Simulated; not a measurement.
Polymorphs of GaP, PBEsol, rigid bands; geometry: cell and atoms relaxed with PBEsol.
- F-43m, primitive cell of 2: a = b = c = 3.8456 Å, α = β = γ = 60.00°
- P6_3mc, primitive cell of 4: a = b = 3.833 Å, c = 6.318 Å, α = β = 90.00°, γ = 120.00°

```csv
Space group,volume per atom (Å³),band gap,electron conductivity mass,hole conductivity mass,"Seebeck coefficient, n-type 1e19 cm⁻³"
F-43m,20.1,___,___,0.41 mₑ,-332 μV/K
P6_3mc,20.1,1.29 eV,0.24 mₑ,0.62 mₑ,-348 μV/K
```

### Question
Complete the blanks.

### Answer

- F-43m, band gap: 1.45 eV
- F-43m, electron conductivity mass: 0.34 mₑ

Masses are for dilute carriers at 300 K, harmonic means over directions unless an axis is named. Seebeck coefficients are for the stated density at 300 K, with one relaxation time for all states and whether or not that doping can be reached. Spin-orbit coupling is left out.

GaP (P6_3mc) is not the form stable at room temperature and pressure; it is a metastable, high-pressure, high- or low-temperature or hypothetical form.
